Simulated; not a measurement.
Base system: Bi2Se3 in the Bi2Te3 type structure (space group R-3m, No. 166; a = 4.1444 Å, c = 28.4455 Å (hexagonal axes)).

(Cell as relaxed with PBE-D3(BJ).)

Levels (PAW, earlier PAW set): PBE-D3(BJ) (420 eV, without spin-orbit coupling); PBEsol-D3(BJ) (420 eV, no spin-orbit coupling).

Each level relaxes its own structure.

```
base                 PBE-D3(BJ)  PBEsol-D3(BJ)
-------------------  ----------  -------------
volume per atom        28.21 Å³       26.61 Å³
lattice parameter a     4.144 Å        4.082 Å
band gap                0.16 eV           zero
```

The change: a hydrostatic pressure of 30 GPa.

```json
[
 {"quantity": "lattice parameter a", "PBE-D3(BJ)": "3.565 Å", "PBEsol-D3(BJ)": "(withheld)"},
 {"quantity": "c/a ratio", "PBE-D3(BJ)": "7.751", "PBEsol-D3(BJ)": "(withheld)"},
 {"quantity": "band gap", "PBE-D3(BJ)": "zero", "PBEsol-D3(BJ)": "(withheld)"}
]
```

**Question.** What does PBEsol-D3(BJ) give?

**Answer.** 
- lattice parameter a, PBEsol-D3(BJ): 3.421 Å
- c/a ratio, PBEsol-D3(BJ): 8.351
- band gap, PBEsol-D3(BJ): zero

PBE-D3(BJ)'s lattice parameter a lies 0.144 Å above PBEsol-D3(BJ)'s (4.2 %); PBE-D3(BJ)'s c/a ratio lies 0.600 below PBEsol-D3(BJ)'s; the two agree on the band gap. The two levels end in clearly different cell shapes (a soft spacing or a collapse), which may drive these differences. Neither level is exact; PBEsol-D3(BJ) is the comparison here, not a measurement.

The mesh was chosen for an insulator and is coarse for the gapless case. At 30 GPa, PBEsol-D3(BJ)'s c/a ratio lies over 15 % from its base's, so the cell there is far from its starting form. Spin-orbit coupling, missing from the scalar runs, can matter with Bi. Load acts through the strain it causes; cell and atoms are relaxed under it. Stability against distortions was not tested. Real Bi2Se3 transforms to other structures well below 30 GPa, so the compressed R-3m cell is hypothetical; the competing high-pressure phases were not computed. All final runs are without spin polarisation. Gaps under 0.05 eV, about the width of the smearing, are given as zero. A zero or small gap of Bi2Se3 can be the functional's error rather than a property of the material.
